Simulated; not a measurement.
Consider RbBr in the rock salt structure (space group Fm-3m, No. 225; a = 7.018 Å). Axes: x, y, z lie along the cube axes.

Method: plane-wave PAW DFT at the PBE level (unnamed code 420 eV), no SOC.

Base values:

- Valley order = Γ 4.19 eV; X along ⟨100⟩ 5.67 eV
- Valence-band top at Γ = 0.00, 0.00, 0.00 eV
- Shortest interatomic distance = 3.509 Å

The change: tensor shear ε_xy = +0.29 % (engineering shear γ = 0.0058), atoms relaxed at fixed cell.

Q: What does the calculation give for the stress after the change?

A: The stress (xx, yy, zz, yz, xz, xy; compression positive) amounts to (0.00, 0.00, 0.00, 0.00, 0.00, -0.02) GPa.

Q: Predict the new valley order.

A: The valley order (the lowest conduction-band minima on the path, energy above the VBM, named in the base's zone) goes from Γ 4.19 eV; X along ⟨100⟩ 5.67 eV to Γ 4.19 eV; X along [001] 5.67 eV; X along [100] 5.67 eV.

Q: How does this affect the valence-band top at Γ?

A: The valence-band top at Γ (three highest levels, from the VBM) changes from 0.00, 0.00, 0.00 eV to 0.00, 0.00, -0.01 eV.

Q: Predict the new shortest interatomic distance.

A: The shortest interatomic distance stays 3.509 Å.

Q: What happens to the energy relative to the base?

A: The energy hardly moves.

The levels and masses belong to the bands next to the band gap. The cells carry an imposed strain or load. Whether these cells are dynamically stable was not tested.
